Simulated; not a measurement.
# A computed series for PbTe: alloy series

The reference is PbTe in the rock salt structure (space group Fm-3m, No. 225; a = 6.442 Å).

The other end (x = 1) is CdPb in the rock salt structure (space group Fm-3m, No. 225; a hypothetical phase, not in the database extracts checked): 27.97 Å³/atom, gap zero; this end may not be an ambient phase.

Cd replaces a fraction x of Te; each row is one arrangement (x, atoms in the cell, starting space group or random), fully relaxed.

Calculations: PBEsol, no spin-orbit coupling, earlier PAW set.

Notes on the quantities. mixing energy: to 0.01 eV only: unlike meshes or grids; against an end that may be hypothetical.

```csv
change,mixing energy,volume per atom
base,–,33.42 Å³
"x(Cd) = 0.333, 6 atoms, Immm",+0.08 eV/atom,31.40 Å³
"x(Cd) = 0.5, 4 atoms, R-3m",+0.09 eV/atom,30.46 Å³
"x(Cd) = 0.5, 8 atoms, R-3m",+0.04 eV/atom,30.61 Å³
"x(Cd) = 0.75, 8 atoms, P4/mmm",+0.04 eV/atom,29.49 Å³
```

Each cell is one ordered arrangement of few atoms, which overstates ordering effects compared with a random alloy. With Pb and Te present, leaving out spin-orbit coupling can change the band edges. No phonon test of stability was made. All final runs are without spin polarisation. Under x(Cd) = 0.5, 4 atoms, R-3m the cell changed shape so far that it is another structure.
